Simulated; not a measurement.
Li2ZrO3 (C2/c, No. 15)

Computed with PBE-D4 (PAW).

Numerical settings: plane-wave cutoff 500 eV, scalar-relativistic PAW data made under PBE.

Cell (relaxed at this level):

```
CELL_PARAMETERS angstrom
      2.68772    -4.52073    -0.00540
      2.68772     4.52073    -0.00540
     -2.01799     0.00000     5.01146
ATOMIC_POSITIONS crystal
  Li 0.74129 0.25871 0.25000
  Li 0.25871 0.74129 0.75000
  Li 0.42485 0.57515 0.25000
  Li 0.57515 0.42485 0.75000
  Zr 0.09109 0.90891 0.25000
  Zr 0.90891 0.09109 0.75000
  O  0.00000 0.50000 0.00000
  O  0.50000 0.00000 0.50000
  O  0.69246 0.84432 0.98715
  O  0.30754 0.15568 0.01285
  O  0.15568 0.30754 0.51285
  O  0.84432 0.69246 0.48715
```

```json
{
  "equilibrium_volume_per_atom": "10.14 Å³/atom"
}
```

The computed numbers hold no vibrational or temperature effects.

The program is a code for electronic structure.
